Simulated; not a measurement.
A periodic model of amorphous Si28C16N28 on hcp Ru (0001): Atoms 1 to 48 are the crystal's; the lateral cell is the crystal's, and c was relaxed. No test for moments was run.

```yaml
crystal:
  lattice:
    - [8.16420, 0.00000, 0.00000]
    - [0.00000, 9.42721, 0.00000]
    - [0.00000, 0.00000, 21.56133]
  atoms:
    - { symbol: Ru, position: [0.19629, 0.05225, 0.00647] }
    - { symbol: Ru, position: [0.01279, 0.31822, 0.99867] }
    - { symbol: Ru, position: [0.18731, 0.56915, 0.00193] }
    - { symbol: Ru, position: [0.02005, 0.81741, 0.99841] }
    - { symbol: Ru, position: [0.52458, 0.05948, 0.01532] }
    - { symbol: Ru, position: [0.37328, 0.31249, 0.00902] }
    - { symbol: Ru, position: [0.53361, 0.56910, 0.00387] }
    - { symbol: Ru, position: [0.35808, 0.81598, 0.01799] }
    - { symbol: Ru, position: [0.84906, 0.06544, 0.00531] }
    - { symbol: Ru, position: [0.69258, 0.31707, 0.01921] }
    - { symbol: Ru, position: [0.86173, 0.56684, 0.01731] }
    - { symbol: Ru, position: [0.68695, 0.82523, 0.01514] }
    - { symbol: Ru, position: [0.01083, 0.14406, 0.11111] }
    - { symbol: Ru, position: [0.19242, 0.40515, 0.11354] }
    - { symbol: Ru, position: [0.03122, 0.64787, 0.11304] }
    - { symbol: Ru, position: [0.18637, 0.89167, 0.11235] }
    - { symbol: Ru, position: [0.36488, 0.14561, 0.11319] }
    - { symbol: Ru, position: [0.52491, 0.40314, 0.11362] }
    - { symbol: Ru, position: [0.35601, 0.64655, 0.11524] }
    - { symbol: Ru, position: [0.51963, 0.90342, 0.11526] }
    - { symbol: Ru, position: [0.69131, 0.14261, 0.11148] }
    - { symbol: Ru, position: [0.85945, 0.40142, 0.11353] }
    - { symbol: Ru, position: [0.68987, 0.65000, 0.11313] }
    - { symbol: Ru, position: [0.86055, 0.89925, 0.11455] }
    - { symbol: Ru, position: [0.18924, 0.06773, 0.20566] }
    - { symbol: Ru, position: [0.02050, 0.30966, 0.21316] }
    - { symbol: Ru, position: [0.19426, 0.56738, 0.22075] }
    - { symbol: Ru, position: [0.01967, 0.81700, 0.21192] }
    - { symbol: Ru, position: [0.52452, 0.07491, 0.21382] }
    - { symbol: Ru, position: [0.36191, 0.31396, 0.20939] }
    - { symbol: Ru, position: [0.52593, 0.56903, 0.21138] }
    - { symbol: Ru, position: [0.36075, 0.81590, 0.21427] }
    - { symbol: Ru, position: [0.85837, 0.06543, 0.21190] }
    - { symbol: Ru, position: [0.69330, 0.31330, 0.21196] }
    - { symbol: Ru, position: [0.85762, 0.57346, 0.20906] }
    - { symbol: Ru, position: [0.68766, 0.81923, 0.21057] }
    - { symbol: Ru, position: [0.00006, 0.29304, 0.38789] }
    - { symbol: Ru, position: [0.25014, 0.46569, 0.35732] }
    - { symbol: Ru, position: [0.01284, 0.66060, 0.31434] }
    - { symbol: Ru, position: [0.17725, 0.91845, 0.30261] }
    - { symbol: Ru, position: [0.24788, 0.18534, 0.31418] }
    - { symbol: Ru, position: [0.52987, 0.39143, 0.30870] }
    - { symbol: Ru, position: [0.34330, 0.70584, 0.33095] }
    - { symbol: Ru, position: [0.52730, 0.92256, 0.31459] }
    - { symbol: Ru, position: [0.74942, 0.17035, 0.32185] }
    - { symbol: Ru, position: [0.84409, 0.42061, 0.30500] }
    - { symbol: Ru, position: [0.67960, 0.66307, 0.31320] }
    - { symbol: Ru, position: [0.85388, 0.90267, 0.31537] }
    - { symbol: Si, position: [0.72592, 0.52014, 0.91928] }
    - { symbol: Si, position: [0.53583, 0.74213, 0.92403] }
    - { symbol: Si, position: [0.49987, 0.24073, 0.91239] }
    - { symbol: Si, position: [0.82628, 0.82516, 0.91576] }
    - { symbol: Si, position: [0.64218, 0.27974, 0.58063] }
    - { symbol: Si, position: [0.98745, 0.28770, 0.54146] }
    - { symbol: Si, position: [0.44018, 0.02011, 0.58162] }
    - { symbol: Si, position: [0.16947, 0.71639, 0.91369] }
    - { symbol: Si, position: [0.12520, 0.74945, 0.40619] }
    - { symbol: Si, position: [0.35229, 0.23390, 0.49186] }
    - { symbol: Si, position: [0.49189, 0.03803, 0.79007] }
    - { symbol: Si, position: [0.48956, 0.15029, 0.36556] }
    - { symbol: Si, position: [0.21607, 0.22602, 0.73497] }
    - { symbol: Si, position: [0.36504, 0.47418, 0.92813] }
    - { symbol: Si, position: [0.69741, 0.88520, 0.41165] }
    - { symbol: Si, position: [0.78834, 0.05558, 0.54362] }
    - { symbol: Si, position: [0.28101, 0.82320, 0.61633] }
    - { symbol: Si, position: [0.08744, 0.63411, 0.54295] }
    - { symbol: Si, position: [0.13921, 0.96719, 0.51588] }
    - { symbol: Si, position: [0.07826, 0.53160, 0.78087] }
    - { symbol: Si, position: [0.30280, 0.99382, 0.90970] }
    - { symbol: Si, position: [0.65072, 0.77307, 0.55074] }
    - { symbol: Si, position: [0.42745, 0.37845, 0.78406] }
    - { symbol: Si, position: [0.88226, 0.53941, 0.40834] }
    - { symbol: Si, position: [0.71633, 0.29709, 0.43557] }
    - { symbol: Si, position: [0.53053, 0.54457, 0.39893] }
    - { symbol: Si, position: [0.02761, 0.04193, 0.38132] }
    - { symbol: Si, position: [0.01252, 0.48627, 0.91910] }
    - { symbol: C, position: [0.12597, 0.09317, 0.62905] }
    - { symbol: C, position: [0.07406, 0.58741, 0.46056] }
    - { symbol: C, position: [0.79200, 0.95782, 0.85014] }
    - { symbol: C, position: [0.43835, 0.33688, 0.55844] }
    - { symbol: C, position: [0.88763, 0.43431, 0.59529] }
    - { symbol: C, position: [0.83441, 0.22812, 0.94636] }
    - { symbol: C, position: [0.73609, 0.48443, 0.75673] }
    - { symbol: C, position: [0.54699, 0.74599, 0.38852] }
    - { symbol: C, position: [0.01680, 0.09132, 0.56966] }
    - { symbol: C, position: [0.19256, 0.37829, 0.27233] }
    - { symbol: C, position: [0.18318, 0.23278, 0.05389] }
    - { symbol: C, position: [0.14104, 0.44317, 0.44033] }
    - { symbol: C, position: [0.12855, 0.10831, 0.79877] }
    - { symbol: C, position: [0.35319, 0.45260, 0.56990] }
    - { symbol: C, position: [0.90136, 0.57997, 0.58345] }
    - { symbol: C, position: [0.15825, 0.67010, 0.72431] }
    - { symbol: N, position: [0.62476, 0.09775, 0.59457] }
    - { symbol: N, position: [0.78406, 0.23447, 0.51220] }
    - { symbol: N, position: [0.14855, 0.31938, 0.48049] }
    - { symbol: N, position: [0.76410, 0.37342, 0.62566] }
    - { symbol: N, position: [0.58736, 0.47585, 0.75393] }
    - { symbol: N, position: [0.26982, 0.00453, 0.63380] }
    - { symbol: N, position: [0.71423, 0.29663, 0.91442] }
    - { symbol: N, position: [0.45530, 0.08775, 0.87180] }
    - { symbol: N, position: [0.43227, 0.38780, 0.86276] }
    - { symbol: N, position: [0.42376, 0.20605, 0.75448] }
    - { symbol: N, position: [0.72820, 0.02851, 0.81188] }
    - { symbol: N, position: [0.22491, 0.73157, 0.68462] }
    - { symbol: N, position: [0.47800, 0.83593, 0.58926] }
    - { symbol: N, position: [0.34896, 0.81114, 0.89215] }
    - { symbol: N, position: [0.71964, 0.91096, 0.49770] }
    - { symbol: N, position: [0.88527, 0.49323, 0.75830] }
    - { symbol: N, position: [0.51126, 0.22517, 0.43993] }
    - { symbol: N, position: [0.77161, 0.66938, 0.58969] }
    - { symbol: N, position: [0.10334, 0.18985, 0.67030] }
    - { symbol: N, position: [0.07991, 0.91721, 0.44321] }
    - { symbol: N, position: [0.21990, 0.40457, 0.75885] }
    - { symbol: N, position: [0.70271, 0.68572, 0.87626] }
    - { symbol: N, position: [0.69297, 0.48608, 0.44742] }
    - { symbol: N, position: [0.14203, 0.02975, 0.84054] }
    - { symbol: N, position: [0.32761, 0.05863, 0.51486] }
    - { symbol: N, position: [0.14040, 0.80781, 0.55845] }
    - { symbol: N, position: [0.26128, 0.55164, 0.57685] }
    - { symbol: N, position: [0.09749, 0.59428, 0.85488] }
```

Level of theory: PBE, scalar-relativistic without spin-orbit coupling (plane waves to 420 eV, PAW).

The film was packed at random, melted and quenched on the CHGNet potential while the crystal's atoms were held, annealed with the faces free, and all was then relaxed with DFT. N atoms were pushed apart under 1.9 Å during the dynamics, to hinder bonds among them. The hot cell started wider than the set density and was brought back towards it in steps. It is the lowest in DFT energy of 8 quenches. It is a model cell: composition and starting density were chosen by hand. No dispersion term was used.

Neighbours within Ru-Ru 3.21 Å, Ru-Si 2.83 Å, Ru-C 2.44 Å, Ru-N 2.39 Å, Si-Si 2.60 Å, Si-C 2.19 Å, Si-N 2.26 Å, C-C 1.78 Å, C-N 1.64 Å, N-N 1.70 Å count as bonded. Two cations that share two anions don't count as bonded, nor two that share one unless they lie closer than Ru-Ru 3.12 Å, Ru-Si 2.75 Å, Ru-C 2.38 Å, Si-Si 2.38 Å, Si-C 2.00 Å, C-C 1.63 Å.

**Question.** Which bonds join crystal and film, and how many per nm² of interface (two interfaces a cell)?

**Answer.** Ru-Si: 40 (26.0 per nm²), Ru-C: 19 (12.3 per nm²), Ru-N: 2 (1.3 per nm²).

**Question.** Give the coordination and bond lengths of the film's atoms.

**Answer.** 
Mean coordination of Si: 4.32 (2 with 3, 16 with 4, 9 with 5, 1 with 6)
Mean coordination of C: 3.38 (5 with 2, 4 with 3, 4 with 4, 2 with 5, 1 with 6)
Mean coordination of N: 2.79 (9 with 2, 16 with 3, 3 with 4)
Mean Si-N bond: 1.788 Å (spread 0.081 Å, 64 counted)
Mean Si-C bond: 1.909 Å (spread 0.056 Å, 15 counted)
Mean C-N bond: 1.284 Å (spread 0.100 Å, 12 counted)
Mean C-C bond: 1.452 Å (spread 0.098 Å, 4 counted)
Bond angle at Si: mean 104.2°, spread 23.4°
Bond angle at C: mean 111.1°, spread 28.7°
Bond angle at N: mean 115.2°, spread 20.4°
